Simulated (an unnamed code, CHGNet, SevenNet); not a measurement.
**How well does each level of theory give the volume per atom of BaFI (P4/nmm, No. 129)?**

Reference value: 28.74 Å³/atom (measured, temperature not stated, copied from a table, unchecked, not corrected to a static lattice; as tabulated in doi:10.1107/S0567740877009480).

Task: What do CHGNet 0.3.0, CHGNet-r²SCAN, SevenNet-0, PBEsol give, and how far is each from the reference?

Result: 
| level (code) | value (Å³/atom) | difference (%) |
|---|---|---|
| CHGNet 0.3.0 | 30.70 | +6.8 |
| CHGNet-r²SCAN | 30.01 | +4.4 |
| SevenNet-0 | 31.29 | +8.9 |
| PBEsol (unnamed code) | 27.80 | -3.3 |

The reference's temperature isn't stated, so close values are not ranked against it.

The measured value isn't corrected to a static lattice, so vibrations enter the comparison. A static lattice is as a rule a little smaller than the measured one. SevenNet-0 keeps the same layered structure but stretches it along c, to 8.83 Å against 7.89 Å with PBEsol, while a is nearly the same. The unnamed code's density-functional and Hartree–Fock values are scalar-relativistic unless marked +SOC, with PAW data made under PBE.

Machine-learned potentials (CHGNet 0.3.0, CHGNet-r²SCAN, SevenNet-0) are trained on DFT data: a solid inside that data is no test of them.

Differences are worked out from the printed values.

The unnamed code is a program for electronic structure.
